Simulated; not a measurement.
## Point defect Fe interstitial in graphite

Computed with PBE-D3(BJ), PAW (plane waves to 420 eV). Cell and caveats: 64-site cell (4×4×1), held at the size of pure graphite, so the layers can't spread apart as a whole to make room for Fe; 3×3×4 Γ-centred k-points; start: void with 7C nearest; no Hubbard U; energies good to tenths of an eV; relaxed from one start, so a lower configuration may exist.

Neighbours after relaxation, in Å: of the Fe atom: C 1.97, C 2.13, C 2.13, C 2.13, C 2.13, C 2.13, C 2.13.

Formation energies E_f are those of the neutral cell. Chemical conditions: host crystal and elements as references (Δμ(Fe) = 0.00 eV; Fe taken from its element, since no compound that bounds it was computed at this level; only phases computed here count, gases as isolated molecules at 0 K). Reference phases: Fe: bcc Fe, ferromagnetic.

The name describes the start; the neighbours show where the atoms ended.

| charge | moment (μB) | largest move off a lattice site (Å) | E_f, host crystal and elements as references (eV) |
|---|---|---|---|
| 0† | fractional | 0.11 | 3.15 |

† Graphite is a semimetal: without a gap the moment needn't be a whole number, and there are no charge transition levels to give.

Starting moments that weren't kept: charge 0 began with 3 μB and ended with 2.1.
